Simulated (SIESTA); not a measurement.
**Short convergence ladders for Re (P-3m1, 2 atoms in the cell)**

```
CELL_PARAMETERS angstrom
      1.37310    -2.37828     0.00000
      1.37310     2.37828     0.00000
      0.00000     0.00000     4.43770
ATOMIC_POSITIONS crystal
  Re 0.33333 0.66667 0.26127
  Re 0.66667 0.33333 0.75000
```

Base method: GGA PBE, numerical atomic orbitals TZP, PseudoDojo PBE standard norm-conserving potentials (rewritten from UPF to PSML) (SIESTA 5.4.2).

Base settings: XC.functional = GGA; XC.authors = PBE; potentials = PseudoDojo PBE standard; PAO.BasisSize = TZP; PAO.EnergyShift = 0.01 Ry; MeshCutoff = 350 Ry; kgrid.MonkhorstPack = 6 6 4; OccupationFunction = MP; OccupationMPOrder = 0; ElectronicTemperature = 100 meV.

Core times come from one kind of shared machine, to one figure; runs under 30 s give none.

**The k-point mesh at a smearing width of 0.02 eV**

In this ladder: ElectronicTemperature = 20 meV.

Only quantities that move along the ladder and can be compared are tabulated.

```tsv
kgrid.MonkhorstPack	free energy less the last step's (meV/atom)	pressure (GPa)	largest difference of a force vector from the last step's (eV/Å)	core time / last (rough)
5 5 3	-25.25	6.70	0.272	0.07
6 6 3	-7.14	9.31	0.186	–
7 7 4	-4.23	8.83	0.467	0.07
10 10 6	0.89	8.89	0.011	0.2
15 15 8	0.64	9.30	0.002	0.2
22 22 12	-0.29	9.10	0.020	0.8
27 27 15	0.00	9.08	0.000	1
```

Coarsest kgrid.MonkhorstPack that holds the forces within 0.01 eV/Å: not settled: the last two steps still differ by 0.020 eV/Å, over half the tolerance, so the ladder does not show it.

Coarsest kgrid.MonkhorstPack that holds the pressure within 0.1 GPa of the last step, with all finer ones: 22 22 12; the step before is off by 0.23 GPa.

Coarsest kgrid.MonkhorstPack that holds the free energy within 5 meV/atom of the last step, with all finer ones: 7 7 4, at about 0.07 of the last step's time; the step before is off by 7.1 meV/atom.

**The width of Fermi-Dirac smearing**

In this ladder: kgrid.MonkhorstPack = 10 10 7; OccupationFunction = FD; OccupationMPOrder = default.

Narrow widths need finer meshes than wide ones, so the last steps can hold mesh noise.

Only quantities that move along the ladder and can be compared are tabulated; pressure and forces are left out, as mesh noise rules them at narrow widths.

| ElectronicTemperature | free energy less the last step's (meV/atom) |
|---|---|
| 1000 meV | -1390.16 |
| 500 meV | -331.66 |
| 300 meV | -107.41 |
| 200 meV | -38.41 |
| 100 meV | 0.00 |

Widest ElectronicTemperature that holds the free energy within 5 meV/atom: not settled: the last two steps still differ by 38 meV/atom, over half the tolerance, so the ladder does not show it.

**The SCF threshold**

In this ladder: SCF.DM.Tolerance = default; SCF.DM.Converge = false; SCF.H.Converge = false; SCF.FreeE.Converge = true.

The mesh stays at the base's, so the ladder's end is converged at best in this setting alone.

Only quantities that move along the ladder and can be compared are tabulated.

| SCF.FreeE.Tolerance | largest difference of a force vector from the last step's (eV/Å) |
|---|---|
| 1.0E-01 eV | 0.011 |
| 1.0E-03 eV | 0.011 |
| 1.0E-05 eV | 0.000 |
| 1.0E-07 eV | 0.000 |
| 1.0E-10 eV | 0.000 |

Coarsest SCF.FreeE.Tolerance that holds the forces within 0.005 eV/Å of the last step, with all finer ones: 1.0E-05 eV; the step before is off by 0.011 eV/Å.

On the base run: the starting cell has typed, rounded lattice constants, without a prior relaxation at this level. Its lattice was rescaled by up to half a per cent. One atom was moved a little off its site on purpose. Spin polarisation is off. Values carry the incompleteness of an atom-centred basis. In the base run, with a pressure of about 10 GPa the cell is away from its equilibrium volume at this level. Without a gap this mesh is coarse (it stands for a supercell whose shortest vector is 16 Å).

Left out of this page: 2 runs of the series outside the window shown, repeating another row's setting, or not comparable; 1 run of the series stopped by limits of time or memory.
